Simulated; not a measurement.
Worked example: self-consistent single point of KBr (Fm-3m, 2 atoms in the cell) in the unnamed code.

Level of theory: PBEsol, default PAW files made with PBE (plane waves; the unnamed code).

```xyz
2
Lattice="0.0000 3.3000 3.3000 3.3000 0.0000 3.3000 3.3000 3.3000 0.0000" Properties=species:S:1:pos:R:3 pbc="T T T"
K      0.0000     0.0000     0.0000
Br     3.3000     3.3000     3.3000
```

Reference input (self-consistent single point, DFT, PBE, plane waves, default PAW files): basis.ecutwfc = 420 eV; kpoints.mp_grid.grid = 6 6 6; hamiltonian.xc = pbe; hamiltonian.pseudopotentials = {kind: paw} (the program's default PAW files); scf.occupations.method = fermi_dirac; scf.occupations.width = 0.05 eV. This run's input differs from it in these lines:

Unnamed-code input:
```diff
@@ -14,3 +14,3 @@
 hamiltonian:
-  xc: pbe
+  xc: pbesol
   pseudopotentials:
```

Log, with long lists cut:

```
SCF iter   1: F=—  HF=-4255.983580 eV  |F-HF|=—  |Δ(HF+E_count)|=         —  Δρ=1.94e-3  dr2=2.73e-3  ethr=1.77e-3  ⟨swp⟩=6.5  Hψ=1290  notcnv=0
all-band conjugate gradients solve this SCF's bands
preconditioner: auto → none
SCF iter   2: F=—  HF=-4255.982523 eV  |F-HF|=—  |Δ(HF+E_count)|=   1.06e-3  Δρ=7.71e-4  dr2=2.66e-4  ethr=1.71e-5  ⟨swp⟩=2.4  Hψ=471  notcnv=0
SCF iter   3: F=—  HF=-4255.982515 eV  |F-HF|=—  |Δ(HF+E_count)|=   7.46e-6  Δρ=1.98e-4  dr2=1.18e-5  ethr=1.66e-6  ⟨swp⟩=2.0  Hψ=301  notcnv=0
SCF iter   4: F=—  HF=-4255.982519 eV  |F-HF|=—  |Δ(HF+E_count)|=   3.87e-6  Δρ=5.47e-5  dr2=3.97e-6  ethr=7.39e-8  ⟨swp⟩=2.0  Hψ=304  notcnv=0
SCF iter   5: F=—  HF=-4255.982518 eV  |F-HF|=—  |Δ(HF+E_count)|=   1.39e-6  Δρ=9.08e-6  dr2=1.01e-7  ethr=2.48e-8  ⟨swp⟩=2.1  Hψ=244  notcnv=0
SCF iter   6: F=-4255.982518 eV  HF=-4255.982518 eV  |F-HF|=6.44e-9  |Δ(HF+E_count)|=   8.50e-9  Δρ=2.89e-6  dr2=8.56e-9  ethr=6.25e-10  ⟨swp⟩=6.2  Hψ=931  notcnv=0
SCF 1 converged in 6 iterations: F = -4255.982518 eV  dr2 = 8.56e-9
Free energy (F): -4255.982518 eV
Internal energy: -4255.982518 eV  (E = F + TS)
E sigma→0 (E₀):  -4255.982518 eV
Fermi energy:    3.175539 eV
--- Forces (eV/Å), atoms counted from 1 ---
  atom   1  K     -0.00000000     0.00000000     0.00000000
  atom   2  Br     0.00000000    -0.00000000     0.00000000
--- Stress (GPa, compression-positive) ---
       -0.328835       0.000000      -0.000000
       -0.000000      -0.328835      -0.000000
        0.000000      -0.000000      -0.328835
  P = ⅓ Tr σ = -0.3288 GPa (-3.288 kbar)
  The stress holds the Pulay correction. Without it, at fixed plane waves, as pw.x and ABINIT print it: P = -0.3368 GPa
```

The run converged in 6 iterations. Against the reference run the pressure goes from 0.72 to -0.33 GPa and the gap on the mesh goes from 4.435 to 4.282 eV.

The starting cell has typed, rounded lattice constants, without a prior relaxation at this level. The unnamed code's pressure includes its estimate of the finite-basis (Pulay) stress.
